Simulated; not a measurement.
A structure of MoTe2 on TiSe2 (TiSe2 octahedral (1T); MoTe2 trigonal-prismatic (1H); facing atoms over hollows or bridges; layers strained to one cell) off equilibrium:

```yaml
crystal:
  lattice:
    - [3.48297, 0.00000, 0.00000]
    - [-1.74149, 3.01634, 0.00000]
    - [0.00000, 0.00000, 27.82000]
  atoms:
    - { symbol: Se, position: [0.66667, 0.33333, 0.32351] }
    - { symbol: Ti, position: [0.00000, 0.00000, 0.37922] }
    - { symbol: Se, position: [0.33333, 0.66667, 0.43494] }
    - { symbol: Te, position: [0.66667, 0.33333, 0.54637] }
    - { symbol: Mo, position: [0.33333, 0.66667, 0.61143] }
    - { symbol: Te, position: [0.66667, 0.33333, 0.67649] }
```

These are PBE+D3(BJ) (plane waves to 420 eV, PAW) values and carry that method's errors. No spin–orbit coupling; the runs are not spin-polarised. Its k-point mesh 15×15×1, Fermi–Dirac width 0.05 eV. A dipole correction is on.

**Question.** What forces act on the atoms (eV/Å, in the order given)?

**Answer.** 
```json
[
 {"atom": "Se1", "Fx": "0.000", "Fy": "0.000", "Fz": "-0.185"},
 {"atom": "Ti2", "Fx": "0.000", "Fy": "0.000", "Fz": "0.104"},
 {"atom": "Se3", "Fx": "0.000", "Fy": "0.000", "Fz": "0.139"},
 {"atom": "Te4", "Fx": "0.000", "Fy": "0.000", "Fz": "-0.239"},
 {"atom": "Mo5", "Fx": "0.000", "Fy": "0.000", "Fz": "-0.013"},
 {"atom": "Te6", "Fx": "0.000", "Fy": "0.000", "Fz": "0.194"}
]
```
